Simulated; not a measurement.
The starting structures come from a database of crystals and need not be the phases stable at ambient conditions.

Crystal: SiOs (P2_13, not sure to be the ambient phase, 8 atoms a cell, 13.5 Å³ an atom); both levels run on this one cell.

Complex bands along the normal of (001) by the program (plane waves, PAW, no spin-orbit coupling). r2SCAN gives a gap of 0.66 eV and a slowest mid-gap decay of 0.186 1/Å.

Q: What does PBE give on the same cell, and what does that do to the current through 2 nm?

A: Gap 0.55 eV, κ = 0.173 1/Å. The mid-gap transmission through 2 nm changes by exp(2 × 20 × (0.186 − 0.173)) = a factor of 1.7 against r2SCAN.

The program is a quantum-chemistry and plane-wave code.
